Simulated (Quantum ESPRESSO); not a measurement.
## Worked example: self-consistent single point of the (001) slab of Pb (cut from a parent of space group no. 194; 4 atoms in the cell) in Quantum ESPRESSO

Method: PBE, PseudoDojo standard norm-conserving (PBE) pseudopotentials (plane waves; Quantum ESPRESSO).

This input was run:

```fortran
&control
    calculation = 'scf',
    prefix = 'scf',
    outdir = './out',
    pseudo_dir = './',
    tprnfor = .true.,
    tstress = .true.,
/
&system
    ibrav = 0,
    celldm(1) = 6.66009411,
    nat = 4,
    ntyp = 1,
    ecutwfc = 65,
    occupations = 'smearing',
    smearing = 'fd',
    degauss = 0.0099958,
/
&electrons
    conv_thr = 1.0d-10,
    mixing_beta = 0.2,
    mixing_mode = 'local-TF',
/
ATOMIC_SPECIES
Pb   207.2000  Pb.upf
ATOMIC_POSITIONS angstrom
Pb    0.00000000    0.00000000   15.62150304
Pb    0.00000000    0.00000000    9.87390018
Pb    0.00000000    2.03479598    6.99999696
Pb    1.76218501    1.01739799   12.74769030
K_POINTS automatic
11 11 1  0 0 0
CELL_PARAMETERS alat
   1.00000000     0.00000000     0.00000000
  -0.50000000     0.86602540     0.00000000
   0.00000000     0.00000000     6.41859391
```

The program printed (abridged):

```
     Message from routine setup:
     using ibrav=0 with symmetry is DISCOURAGED, use correct ibrav instead
     G-vector sticks info
     --------------------
     sticks:   dense  smooth     PW     G-vecs:    dense   smooth      PW
     Sum         805     805    235               116091   116091   17979

     bravais-lattice index     =            0
     lattice parameter (alat)  =       6.6601  a.u.
     unit-cell volume          =    1642.1455 (a.u.)^3
     number of atoms/cell      =            4
     number of atomic types    =            1
     number of electrons       =        56.00
     number of Kohn-Sham states=           34
     kinetic-energy cutoff     =      65.0000  Ry
     charge density cutoff     =     260.0000  Ry
     scf convergence threshold =      1.0E-10
     mixing beta               =       0.2000
     number of iterations used =            8  local-TF  mixing
     Exchange-correlation= PBE
                           (   1   4   3   4   0   0   0)

     crystal axes: (cart. coord. in units of alat)
               a(1) = (   1.000000   0.000000   0.000000 )
               a(2) = (  -0.500000   0.866025   0.000000 )
               a(3) = (   0.000000   0.000000   6.418594 )

     reciprocal axes: (cart. coord. in units 2 pi/alat)
               b(1) = (  1.000000  0.577350 -0.000000 )
               b(2) = (  0.000000  1.154701  0.000000 )
               b(3) = (  0.000000 -0.000000  0.155797 )

     ./Pb.upf
     Pseudo is Norm-conserving + core correction, Zval = 14.0
     Using radial grid of 1692 points,  8 beta functions with:

     atomic species   valence    mass     pseudopotential
     Pb               14.00   207.20000     Pb( 1.00)

      6 Sym. Ops. (no inversion) found

   Cartesian axes

     site n.     atom                  positions (alat units)
         1        Pb     tau(   1) = (   0.0000000   0.0000000   4.4324242  )
         2        Pb     tau(   2) = (   0.0000000   0.0000000   2.8016071  )
         3        Pb     tau(   3) = (   0.0000000   0.5773503   1.9861697  )
         4        Pb     tau(   4) = (   0.5000000   0.2886751   3.6170125  )

     number of k points=    16  Fermi-Dirac smearing, width (Ry)=  0.0100
                       cart. coord. in units 2pi/alat
        k(    1) = (   0.0000000   0.0000000   0.0000000), wk =   0.0165289
        k(    2) = (   0.0000000   0.1049728   0.0000000), wk =   0.0991736
        k(    3) = (   0.0000000   0.2099456   0.0000000), wk =   0.0991736
   [... 13 lines left out ...]

     Dense  grid:   116091 G-vectors     FFT dimensions: (  36,  36, 225)

     Initial potential from superposition of free atoms

     starting charge      55.9914, renormalised to      56.0000

     negative rho (up, down):  4.135E-06 0.000E+00

     Self-consistent Calculation

     iteration #  1     ecut=    65.00 Ry     beta= 0.20
     Davidson diagonalization with overlap
     ethr =  1.00E-02,  avg # of iterations =  2.7

     Threshold (ethr) on eigenvalues was too large:
     Diagonalizing with lowered threshold

     Davidson diagonalization with overlap
     c_bands:  1 eigenvalues not converged
     ethr =  6.13E-05,  avg # of iterations =  7.3

     total energy              =    -559.06338393 Ry
     estimated scf accuracy    <       0.05095750 Ry

     iteration #  2     ecut=    65.00 Ry     beta= 0.20
     Davidson diagonalization with overlap
     ethr =  9.10E-05,  avg # of iterations =  1.1

     total energy              =    -559.05271174 Ry
     estimated scf accuracy    <       0.04081692 Ry

     iteration #  3     ecut=    65.00 Ry     beta= 0.20
     Davidson diagonalization with overlap
     ethr =  7.29E-05,  avg # of iterations =  3.1

     total energy              =    -559.05707535 Ry
     estimated scf accuracy    <       0.00211099 Ry

   [... 15 blocks of this kind left out ...]

     iteration # 19     ecut=    65.00 Ry     beta= 0.20
     Davidson diagonalization with overlap
     ethr =  4.42E-13,  avg # of iterations =  3.2

     total energy              =    -559.05677874 Ry
     estimated scf accuracy    <          2.2E-10 Ry

     iteration # 20     ecut=    65.00 Ry     beta= 0.20
     Davidson diagonalization with overlap
     ethr =  3.99E-13,  avg # of iterations =  2.1

     End of self-consistent calculation

          k = 0.0000 0.0000 0.0000 ( 14659 PWs)   bands (ev):

   -13.2633 -13.2532 -13.2481 -13.2423 -13.2423 -13.2237 -13.2113 -13.2113
   -13.1994 -13.1994 -13.1859 -13.1859 -13.1158 -13.1158 -13.0886 -13.0886
   -13.0431 -13.0431 -12.9963 -12.9963  -7.5596  -6.8861  -5.8662  -4.7766
     0.4730   2.3500   4.7356   6.8200   7.2903   8.7255   8.9965   9.4686
     9.4686   9.9725

          k = 0.0000 0.1050 0.0000 ( 14603 PWs)   bands (ev):

   -13.2640 -13.2492 -13.2441 -13.2367 -13.2251 -13.2208 -13.2081 -13.1982
   -13.1970 -13.1831 -13.1820 -13.1694 -13.1236 -13.1178 -13.0938 -13.0898
   -13.0505 -13.0431 -13.0076 -12.9951  -7.4217  -6.7506  -5.7383  -4.6632
     0.6264   2.4761   4.8238   6.9039   7.4062   7.9880   8.5422   8.7359
     8.9323   9.1096

   [... 14 blocks of this kind left out ...]

     the Fermi energy is     3.8578 ev

!    total energy              =    -559.05677874 Ry
     estimated scf accuracy    <          1.9E-11 Ry
     smearing contrib. (-TS)   =      -0.00901165 Ry
     internal energy E=F+TS    =    -559.04776710 Ry

     The total energy is F=E-TS. E is the sum of the following terms:
     one-electron contribution =   -1976.21432694 Ry
     hartree contribution      =    1013.34971422 Ry
     xc contribution           =    -156.00581851 Ry
     ewald contribution        =     559.82266413 Ry

     convergence has been achieved in  20 iterations

     Forces acting on atoms (cartesian axes, Ry/au):

     atom    1 type  1   force =     0.00000000    0.00000000   -0.00243847
     atom    2 type  1   force =     0.00000000    0.00000000   -0.01216767
     atom    3 type  1   force =     0.00000000   -0.00000000    0.00690127
     atom    4 type  1   force =     0.00000000    0.00000000    0.00770488

     Total force =     0.016155     Total SCF correction =     0.000028

          total   stress  (Ry/bohr**3)                   (kbar)     P=       -1.73
  -0.00001094   0.00000000   0.00000000           -1.61        0.00        0.00
   0.00000000  -0.00001094  -0.00000000            0.00       -1.61       -0.00
   0.00000000  -0.00000000  -0.00001350            0.00       -0.00       -1.99

   JOB DONE.
```

The run converged in 20 iterations.

The starting cell comes from a database of computed structures (which also holds hypothetical and non-ambient phases and stackings), without a prior relaxation at this level. The slab is cut from that crystal, and its faces are unrelaxed. Spin-orbit coupling is off. The two faces of this cut differ, and no dipole correction was used.

Cost on one core of a shared machine: roughly 4 min.
